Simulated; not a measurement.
Start of a relaxation of (Si,C) alloy cell C4Si13 (type-II clathrate frame start), prepared with a machine-learned potential:

```xyz
34
Lattice="-0.0614 6.7708 6.5727 6.7496 -0.2875 6.7990 6.4387 6.6855 0.0237" Properties=species:S:1:pos:R:3 pbc="T T T"
Si    -0.1633     0.1281     0.2042
C      3.1833     3.4154     3.3263
Si     4.4028     9.1141     8.8656
Si     7.7284     7.9181    12.0999
Si     8.9548     4.3810     9.0242
Si    11.8987    11.9272    12.1084
Si     4.3969     4.2884     4.5064
Si     7.4881    11.9561     7.8652
Si     8.3852     9.1824     4.5356
C     11.7201     7.4819     8.1115
Si     6.7946     9.2248     8.9017
C      7.2360     2.9252     6.0576
Si     6.7346     3.6439     9.3123
Si     5.9458    10.0545     5.6524
Si     6.6590     3.7127     4.3453
C      7.3535    10.0781     7.1369
C      6.5414     9.2931     3.9669
Si     5.7849     2.6200     7.4249
C      9.5762     6.3425     9.1807
Si     5.8078     7.6491     3.1432
Si     8.9757     6.9558     4.5433
Si     6.0876     5.7984     9.9018
Si     3.9742     6.5300     3.9612
Si     7.8471     7.3265     9.7598
Si     4.0925     6.8817     9.3856
Si     7.2097     5.8044     3.5324
C      8.5406     9.6766     6.4000
Si     3.2651     5.7827     7.5110
Si     3.9511     9.4271     6.6090
Si     9.8872     5.8785     6.3684
Si     3.8461     3.6944     6.6817
C     10.3288     6.8394     8.0030
Si     8.9080     3.7943     6.7807
Si     3.0955     7.4352     5.8625
```

The numbers are results of PBE (plane waves to 420 eV, PAW), not measurements. Scalar-relativistic, without spin–orbit coupling. Its k-point mesh 3×3×3, Fermi–Dirac width 0.01 eV.

Held fixed: nothing of the cell; free forces relaxed under 0.03 eV/Å.

Q: What does it relax into, and how much energy is released?

A: The energy falls by 0.609 eV, and the end has space group P1.

```xyz
34
Lattice="-0.0699 6.7783 6.5291 6.7479 -0.3269 6.7853 6.4709 6.7525 -0.0460" Properties=species:S:1:pos:R:3 pbc="T T T"
Si    -0.1606     0.1400     0.2347
C      3.2310     3.3920     3.2527
Si     4.3756     9.1142     8.7093
Si     7.6862     7.9449    12.0318
Si     8.9827     4.3305     8.9836
Si    11.9694    11.9690    11.9689
Si     4.4244     4.3278     4.4137
Si     7.4625    12.0019     7.8034
Si     8.4536     9.2404     4.4270
C     11.7364     7.4416     8.1182
Si     6.8082     9.2827     8.7448
C      7.2682     2.9718     5.9985
Si     6.7671     3.5863     9.3577
Si     5.9071    10.1196     5.6165
Si     6.7021     3.7765     4.3044
C      7.3292    10.1501     6.9818
C      6.5582     9.3599     3.9436
Si     5.8167     2.6059     7.3990
C      9.5599     6.2661     9.1505
Si     5.7808     7.7382     3.1875
Si     9.1261     6.9875     4.4280
Si     6.0701     5.7547     9.8453
Si     3.9254     6.5818     3.9419
Si     7.8504     7.2921     9.6721
Si     4.1316     6.8729     9.2882
Si     7.2867     5.9123     3.5129
C      8.5510     9.8809     6.1942
Si     3.2155     5.7726     7.4989
Si     3.8737     9.4192     6.4616
Si     9.9743     5.8924     6.2959
Si     3.8137     3.7166     6.5930
C     10.4309     6.7178     7.9875
Si     8.8989     3.8188     6.6777
Si     3.0120     7.3890     5.8553
```
